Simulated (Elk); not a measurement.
Short convergence ladders for Cs (Im-3m, 1 atom in the cell)

```
CELL_PARAMETERS angstrom
     -3.03475     3.03475     3.03475
      3.03475    -3.03475     3.03475
      3.03475     3.03475    -3.03475
ATOMIC_POSITIONS crystal
  Cs 0.00000 0.00000 0.00000
```

Base method: PBEsol, all-electron FP-LAPW, Elk's shipped species files, APW+lo basis with extra local orbitals (Elk).

Base settings: xctype = 22; rgkmax = 7.5; swidth = 0.00367493 Ha; ngridk = 7 7 7; gmaxvr = 14 1/bohr; nxlo = 2; lorbcnd = true; lmaxi = 2; maxscl = 100.

**The k-point mesh at a smearing width of 0.05 eV**

In this ladder: swidth = 0.00183747 Ha.

The second cell is the first with its lattice scaled by 0.98.

Only quantities that move along the ladder and can be compared are tabulated.

```csv
ngridk,free energy less the last step's (meV/atom),energy of the compressed cell less the first (meV/atom)
3 3 3,-75.14,-4.03
4 4 4,41.56,1.63
5 5 5,-7.67,0.25
6 6 6,8.60,1.04
7 7 7,-2.29,1.00
9 9 9,-1.68,0.90
10 10 10,1.71,0.92
15 15 15,-0.25,0.81
18 18 18,0.00,1.06
```

Coarsest ngridk that holds the energy of the compressed cell less the first within 2 meV/atom of the last step, with all finer ones: 4 4 4; the step before is off by 5.1 meV/atom.

Coarsest ngridk that holds the free energy within 5 meV/atom of the last step, with all finer ones: 7 7 7; the step before is off by 8.6 meV/atom.

The energy difference between the two cells stays within 1 meV/atom of the last step's from 4 4 4 on, the total only from 15 15 15 on: much of the error is common to both cells and cancels.

**The width of Fermi-Dirac smearing**

In this ladder: ngridk = 12 12 12.

Narrow widths need finer meshes than wide ones, so the last steps can hold mesh noise.

Only quantities that move along the ladder and can be compared are tabulated; pressure and forces are left out, as mesh noise rules them at narrow widths.

```csv
swidth,free energy less the last step's (meV/atom),energy extrapolated to zero width less the last step's (meV/atom)
0.0367493 Ha,-1580.76,-289.14
0.0183747 Ha,-462.59,-29.40
0.0110248 Ha,-170.56,-5.93
0.00734986 Ha,-75.21,-4.32
0.00367493 Ha,-16.43,-1.97
0.00183747 Ha,0.00,0.00
```

Widest swidth that holds the energy extrapolated to zero width within 1 meV/atom: not settled: the last two steps still differ by 2.0 meV/atom, over half the tolerance, so the ladder does not show it.

Widest swidth that holds the free energy within 5 meV/atom: not settled: the last two steps still differ by 16 meV/atom, over half the tolerance, so the ladder does not show it.

The extrapolation to zero width removes most of the smearing's effect on the energy.

**The width of Methfessel-Paxton smearing**

In this ladder: ngridk = 12 12 12; stype = 1.

Narrow widths need finer meshes than wide ones, so the last steps can hold mesh noise.

Only quantities that move along the ladder and can be compared are tabulated; pressure and forces are left out, as mesh noise rules them at narrow widths.

| swidth | total energy (no entropy term) less the last step's (meV/atom) |
|---|---|
| 0.0367493 Ha | -29.73 |
| 0.0183747 Ha | -5.94 |
| 0.0110248 Ha | -1.01 |
| 0.00734986 Ha | -0.08 |
| 0.00367493 Ha | 0.33 |
| 0.00183747 Ha | 0.00 |

Widest swidth that holds the total energy (no entropy term) within 5 meV/atom of the last step, with all finer ones: 0.0110248 Ha; the step before is off by 5.9 meV/atom.

On the base run: the starting cell has typed, rounded lattice constants, without a prior relaxation at this level. Its lattice was rescaled by up to half a per cent. Values depend on the basis (sphere radii, cutoffs, local orbitals), which need not be converged.

Left out of this page: 4 runs of the series outside the window shown, repeating another row's setting, or not comparable.
